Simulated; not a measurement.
Worked calculations on one periodic cell of amorphous tantalum oxide (Ta₅₈O₁₄₂): Ta58O142, 200 atoms, volume 3020.8 Å³, made by an ab initio MD melt-quench and relaxed with DFT. Calculation: PBE, scalar-relativistic without spin-orbit coupling (plane waves to 420 eV, PAW). Sampling: a 2×2×2 Γ-centred mesh; Fermi-Dirac width 0.02 eV; no spin polarisation. The cell is small and was quenched far faster than a real film, so it is one sample of the glass.

Problem. What are its mass density and number density?

Solution. Mass: 58 × 180.948 + 142 × 15.999 = 12766.8 u. With 1 u/Å³ = 1.66054 g/cm³ the density is 12766.8 × 1.66054 / 3020.8 = 7.02 g/cm³; the number density is 200 / 3020.8 = 0.0662 atoms/Å³.

Problem. Count formal charges (Ta +5, O -2). What does the count lead one to expect at the Fermi level, and what does the calculation give?

Solution. 58 × (+5) + 142 × (-2) = +6. 6 electrons are left on cation states, in cation-cation bonds, defect levels or the conduction band. The calculation finds a gap of 0.66 eV between the highest filled and lowest empty level on this mesh. The cell has 2 cation-cation bonds.

Four energies for an added electron at PBE on the zone centre alone (charged cells in a uniform background, spin-polarised): neutral at the neutral geometry -656837.861 eV; charged at the neutral geometry -656828.820 eV; charged and relaxed -656828.870 eV; neutral at the charged geometry -656837.760 eV.

Problem. Find the two relaxation energies and their sum, the reorganisation energy.

Solution. On charging: -656828.820 − (-656828.870) = 0.05 eV. On discharging: -656837.760 − (-656837.861) = 0.10 eV. The sum is 0.15 eV. Each difference is between equal charges, so the background's constant drops out. The carrier's level spreads over 21 atoms' worth, and the atoms relax little around it.

Four energies for an electron taken from the highest filled level (with 6 electrons left over, a cation or defect state rather than the oxygen valence band) at PBE on the zone centre alone (charged cells in a uniform background, spin-polarised): neutral at the neutral geometry -656837.861 eV; charged at the neutral geometry -656846.080 eV; charged and relaxed -656846.499 eV; neutral at the charged geometry -656837.544 eV.

Problem. Find the two relaxation energies and their sum, the reorganisation energy.

Solution. On charging: -656846.080 − (-656846.499) = 0.42 eV. On discharging: -656837.544 − (-656837.861) = 0.32 eV. The sum is 0.74 eV. Each difference is between equal charges, so the background's constant drops out. The carrier's level spreads over 18 atoms' worth, nearly as many as for the added electron, yet the sum is far larger: the spread alone doesn't tell the reorganisation energy.
